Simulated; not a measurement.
**Effect of S vacancy on ZnS**

The parent structure is a 24-atom supercell of ZnS in the wurtzite structure (space group P6_3mc, No. 186; a = 3.782 Å, c = 6.208 Å) at its relaxed geometry.

Now apply this change: one S atom is removed, atoms relaxed at fixed cell, starting from a slightly rattled geometry.

Method: Kohn–Sham DFT with the PBEsol functional, run with PAW and 420 eV plane waves, spin-orbit coupling left out, earlier PAW set. Γ-centred 3×4×4 mesh, Fermi–Dirac width 0.01 eV.

```tsv
quantity	base	changed	shift
pressure	0.0 GPa	-2.8 GPa	-2.8 GPa
gap of the supercell	2.15 eV	1.76 eV	-0.39 eV
total moment of the cell	–	0.0 μB	–
largest displacement of a host atom from its site in the perfect cell	–	0.64 Å	–
mean distance from the defect site to its nearest host atoms	2.32 Å	2.11 Å	-0.21 Å
```

Final structure:

```yaml
crystal:
  lattice:
    - [5.67348, -3.27559, -6.20791]
    - [3.78232, 6.55117, 0.00000]
    - [1.89116, -3.27559, 6.20791]
  atoms:
    - { symbol: Zn, position: [0.79408, 0.40821, 0.73481] }
    - { symbol: Zn, position: [0.44932, 0.60870, 0.44537] }
    - { symbol: Zn, position: [0.10526, 0.78722, 0.11307] }
    - { symbol: Zn, position: [0.77671, 0.94081, 0.78265] }
    - { symbol: Zn, position: [0.43462, 0.10787, 0.43952] }
    - { symbol: Zn, position: [0.10937, 0.27413, 0.10486] }
    - { symbol: Zn, position: [0.74991, 0.29635, 0.27684] }
    - { symbol: Zn, position: [0.39863, 0.46327, 0.89206] }
    - { symbol: Zn, position: [0.08661, 0.69764, 0.56580] }
    - { symbol: Zn, position: [0.71955, 0.78896, 0.20664] }
    - { symbol: Zn, position: [0.38567, 0.98481, 0.88744] }
    - { symbol: Zn, position: [0.99994, 0.19080, 0.54455] }
    - { symbol: S, position: [0.58049, 0.53026, 0.20274] }
    - { symbol: S, position: [0.24299, 0.71740, 0.87143] }
    - { symbol: S, position: [0.89544, 0.88841, 0.52247] }
    - { symbol: S, position: [0.56836, 0.04168, 0.19434] }
    - { symbol: S, position: [0.22063, 0.22094, 0.84361] }
    - { symbol: S, position: [0.84492, 0.24057, 0.97988] }
    - { symbol: S, position: [0.52133, 0.40390, 0.63707] }
    - { symbol: S, position: [0.18273, 0.57878, 0.30403] }
    - { symbol: S, position: [0.84588, 0.71904, 0.95169] }
    - { symbol: S, position: [0.51127, 0.90974, 0.63853] }
    - { symbol: S, position: [0.16628, 0.08655, 0.31535] }
```

The cell is small, so the values are those of an ordered compound at a high defect concentration; dilute-limit values will differ. The starting moment died away, as fits a neutral S vacancy with its two electrons paired. The defect cell is spin-polarised and ends with 0.0 μB.
